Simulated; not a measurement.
## Several settings converged on a (001) slab of Li2NiO2 (cut from a parent of space group no. 164; 10 atoms in the cell)

```yaml
crystal:
  lattice:
    - [3.10547, 0.00000, 0.00000]
    - [-1.55273, 2.68942, 0.00000]
    - [0.00000, 0.00000, 22.60112]
  atoms:
    - { symbol: Li, position: [0.33333, 0.66667, 0.46845] }
    - { symbol: Li, position: [0.66667, 0.33333, 0.30972] }
    - { symbol: Ni, position: [0.00000, 0.00000, 0.38908], spin: 2.0 }
    - { symbol: O, position: [0.66667, 0.33333, 0.44100] }
    - { symbol: O, position: [0.33333, 0.66667, 0.33717] }
    - { symbol: Li, position: [0.33333, 0.66667, 0.69028] }
    - { symbol: Li, position: [0.66667, 0.33333, 0.53155] }
    - { symbol: Ni, position: [0.00000, 0.00000, 0.61092], spin: 2.0 }
    - { symbol: O, position: [0.66667, 0.33333, 0.66283] }
    - { symbol: O, position: [0.33333, 0.66667, 0.55900] }
```
(The spins are starting values, not results.)

Base method: LDA (PW92), default PAW files made with PBE (plane waves).

Base settings: basis.ecutwfc = 420 eV; kpoints.mp_grid.grid = 8 8 1; hamiltonian.xc = lda; hamiltonian.pseudopotentials = {kind: paw} (the program's default PAW files); magnetization.spin_polarized = true; scf.occupations.method = fermi_dirac; scf.occupations.width = 0.02 eV.

The count of work is k-points × plane waves × bands × iterations; it is no time. 

**The vacuum**

The mesh stays at the base's, so the ladder's end is converged at best in this setting alone.

Only quantities that move along the ladder and can be compared are tabulated.

These are the values that this program gave, and no reference: magnetic slabs can end in a higher state.

```tsv
vacuum between outermost atoms (Å)	free energy less the last step's (meV/atom)	largest difference of a force vector from the last step's (eV/Å)	count of work / last
3.0	-9.23	0.126	0.28
4.0	-2.63	0.065	0.31
5.0	-0.79	0.028	0.33
6.0	-0.19	0.010	0.38
7.0	0.01	0.003	0.41
8.0	0.02	0.001	0.46
10.0	0.03	0.001	0.55
12.0	-0.03	0.000	0.46
14.0	0.03	0.001	0.66
17.0	0.00	0.000	0.62
20.0	0.01	0.000	0.69
25.0	0.02	0.003	0.87
30.0	0.00	0.000	1.0
```

Smallest vacuum between outermost atoms (Å) that holds the forces within 0.02 eV/Å of the last step, with all finer ones: 6.0, at 0.38 of the last step's count of work; the step before is off by 0.028 eV/Å.

Smallest vacuum between outermost atoms (Å) that holds the free energy within 5 meV/atom of the last step, with all finer ones: 4.0, at 0.31 of the last step's count of work; the step before is off by 9.2 meV/atom.

**The plane-wave cutoff**

The mesh stays at the base's, so the ladder's end is converged at best in this setting alone.

Only quantities that move along the ladder and can be compared are tabulated.

These are the values that this program gave, and no reference: magnetic slabs can end in a higher state.

```tsv
basis.ecutwfc	free energy less the last step's (meV/atom)	largest difference of a force vector from the last step's (eV/Å)	count of work / last
210 eV	4136.69	1.032	0.11
250 eV	1285.77	0.308	0.14
295 eV	317.59	0.116	0.24
355 eV	42.43	0.021	0.27
420 eV	4.78	0.001	0.35
505 eV	0.82	0.001	0.46
630 eV	0.45	0.000	0.65
840 eV	0.00	0.000	1.0
```

Coarsest basis.ecutwfc that holds the forces within 0.01 eV/Å of the last step, with all finer ones: 420 eV, at 0.35 of the last step's count of work; the step before is off by 0.021 eV/Å.

Coarsest basis.ecutwfc that holds the free energy within 2 meV/atom of the last step, with all finer ones: 505 eV; the step before is off by 4.8 meV/atom.

On the base run: the starting cell comes from a database of computed structures (which also holds hypothetical and non-ambient phases and stackings), without a prior relaxation at this level. The slab is cut from that crystal, and its faces are unrelaxed. Its lattice was rescaled by up to half a per cent. The magnetic order is the one reached from the typed start; others were not searched systematically.

Keys are those of the program.
